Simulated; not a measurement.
Structure of amorphous Si24O49Be (periodic cell):

```
CELL_PARAMETERS angstrom
      9.78377     0.10216     0.02011
      0.10216    11.02195    -0.15648
      0.02011    -0.15648    10.25280
ATOMIC_POSITIONS crystal
  Si 0.83377 0.56760 0.32325
  Si 0.03364 0.81877 0.63885
  Si 0.24918 0.38557 0.39133
  Si 0.59214 0.91017 0.67017
  Si 0.22754 0.62479 0.54562
  Si 0.52002 0.24427 0.34707
  Si 0.86853 0.05194 0.12677
  Si 0.39769 0.99256 0.87615
  Si 0.76625 0.34754 0.46658
  Si 0.04968 0.56359 0.12122
  Si 0.20003 0.03301 0.55350
  Si 0.92552 0.65327 0.85756
  Si 0.54157 0.05222 0.15267
  Si 0.40768 0.73466 0.77991
  Si 0.01679 0.18436 0.37055
  Si 0.61452 0.30896 0.74475
  Si 0.48956 0.99337 0.42048
  Si 0.85247 0.77174 0.15468
  Si 0.60076 0.63453 0.16164
  Si 0.30088 0.21889 0.76751
  Si 0.86787 0.17762 0.85020
  Si 0.62210 0.56816 0.88984
  Si 0.30241 0.61773 0.26404
  Si 0.06983 0.40160 0.87819
  O  0.67129 0.57697 0.28939
  O  0.88955 0.24830 0.45038
  O  0.94853 0.30609 0.88073
  O  0.76089 0.64299 0.84845
  O  0.45550 0.26692 0.73994
  O  0.68710 0.32505 0.60225
  O  0.48431 0.18980 0.19949
  O  0.94347 0.49879 0.22000
  O  0.63263 0.53572 0.04402
  O  0.16190 0.91628 0.64312
  O  0.72711 0.94447 0.74476
  O  0.47497 0.00459 0.73588
  O  0.10992 0.45853 0.02391
  O  0.00778 0.52845 0.81389
  O  0.49553 0.95610 0.26395
  O  0.83273 0.48617 0.45406
  O  0.20960 0.47752 0.51690
  O  0.91104 0.90401 0.13368
  O  0.65537 0.32890 0.34785
  O  0.47690 0.64267 0.88395
  O  0.33134 0.98692 0.46558
  O  0.96136 0.12845 0.23079
  O  0.55157 0.12948 0.43871
  O  0.16382 0.65565 0.18069
  O  0.89262 0.09865 0.98193
  O  0.08187 0.07246 0.44996
  O  0.48767 0.00599 0.01061
  O  0.70711 0.06052 0.16020
  O  0.90881 0.88860 0.57700
  O  0.30481 0.67383 0.41340
  O  0.99401 0.76764 0.79016
  O  0.61470 0.44665 0.80376
  O  0.94575 0.66996 0.03625
  O  0.13050 0.29080 0.35099
  O  0.20700 0.33959 0.81308
  O  0.70515 0.22029 0.83619
  O  0.53642 0.77345 0.69279
  O  0.30566 0.65696 0.68306
  O  0.59039 0.91327 0.50979
  O  0.23695 0.15766 0.63556
  O  0.28473 0.47060 0.26683
  O  0.39209 0.31525 0.41839
  O  0.88575 0.71031 0.29566
  O  0.07909 0.69346 0.55639
  O  0.33956 0.85101 0.86601
  O  0.68990 0.75679 0.12422
  O  0.43914 0.66039 0.18820
  O  0.29529 0.11354 0.87967
  O  0.92329 0.10400 0.72394
  Be 0.85387 0.98698 0.67552
```

Methods: PBE, scalar-relativistic without spin-orbit coupling; r2SCAN, scalar-relativistic without spin-orbit coupling; HSE06, scalar-relativistic without spin-orbit coupling. Neutral PBE cell, which sets geometry, pressure and energy: sampling: a 2×2×2 Γ-centred mesh; Fermi-Dirac width 0.02 eV; no spin polarisation. Exact exchange is cut at the faces of this 10 Å cell, which leaves hybrid gaps a finite-size error.

Preparation: random packing, a CHGNet melt and quench, and a DFT relaxation. O atoms were pushed apart during the dynamics, to hinder bonds among them. The hot cell started wider than the set density and was brought back towards it in steps. It is the lowest in DFT energy of 2 quenches. It is a model cell: composition and starting density were chosen by hand, and all elements were melted together. No dispersion term was used. Cooling ran many orders faster than in experiment, which tends to leave more defects and strain. Values belong to this one cell and scatter from quench to quench. The volume was held where the preparation left it and the shape relaxed. Cycles of charging lowered its energy after that relaxation.

**Question.** Give the pressure and the spacing of the highest filled and lowest empty levels.

**Answer.** 
```json
{
  "Pressure on a 2×2×2 Γ-centred mesh": "-1.07 GPa",
  "Largest force and stress component on that mesh (the relaxation ran on the zone centre alone)": "0.02 eV/Å and 1.7 GPa",
  "Level gap on a 2×2×2 Γ-centred mesh (PBE)": "3.62 eV",
  "Level gap at the zone centre (PBE)": "3.61 eV",
  "Level gap at the zone centre (r2SCAN)": "4.27 eV",
  "Level gap at the zone centre (HSE06)": "5.40 eV",
  "Distance between the nearest levels spread over more than a fifth of the atoms or a third of the atoms of their main element (six at least) (PBE, zone centre)": "4.93 eV"
}
```

**Question.** At PBE and the zone centre, how localised are the states just below and above the Fermi level (participation number: the atoms over which a state spreads)?

**Answer.** The highest filled state is spread over 3.1 atoms' worth, largest on O53, with weights by element (charge in smoothed Voronoi cells) O 0.94, Si 0.05, Be 0.01. The lowest empty state is spread over 40.6 atoms' worth, largest on O57, with weights by element (charge in smoothed Voronoi cells) O 0.66, Si 0.33, Be 0.00.

At PBE the levels at the filled edge of the gap are localised (band-tail or defect states), and the nearest spread-out levels lie 4.9 eV apart at the zone centre.

Neighbours within Si-Si 2.60 Å, Si-O 2.00 Å, Si-Be 2.28 Å, O-O 1.58 Å, O-Be 1.94 Å, Be-Be 2.11 Å count as bonded. Two cations that share two anions don't count as bonded, nor two that share one unless they lie closer than Si-Si 2.38 Å, Si-Be 2.21 Å, Be-Be 2.05 Å.

Added carriers, by PBE, scalar-relativistic without spin-orbit coupling on the zone centre alone. Charged cells keep the cell fixed and stand in a uniform background, with no image correction, at a width of 0.01 eV; where the count is odd the moment is locked at 1 μB, unless the neutral cell bore moments. Each starts from the undistorted neutral geometry alone. PBE's self-interaction favours spread-out carriers, so it can miss traps that a hybrid finds.

**Question.** What happens at PBE when the cell takes an extra electron and the atoms relax?

**Answer.** Relaxation lowers the charged cell by 1.13 eV. The largest moves are O42 0.77 Å, O67 0.66 Å, Si18 0.60 Å, O57 0.51 Å. The level that holds the added charge spreads over 3.9 atoms' worth, most on Si18 (weight 0.47): a localised (trapped) carrier, which neighbours of that atom can share. Bonds broken: Si18-O57. Made neutral again at that geometry, the cell lies +1.86 eV from the neutral start (a closed shell was imposed there, with levels 0.19 eV apart, so this is an upper bound).

**Question.** What happens at PBE when the cell takes a hole and the atoms relax?

**Answer.** Relaxation lowers the charged cell by 0.63 eV. The largest moves are O35 0.34 Å, O36 0.26 Å, Si4 0.18 Å, Be74 0.16 Å. The level that was emptied spreads over 3.0 atoms' worth, most on O53 (weight 0.41): a localised (trapped) carrier, which neighbours of that atom can share. No bond crosses its cut-off with a change of over 0.15 Å (metal-metal contacts aside). Made neutral again at that geometry, the cell lies +1.13 eV from the neutral start.
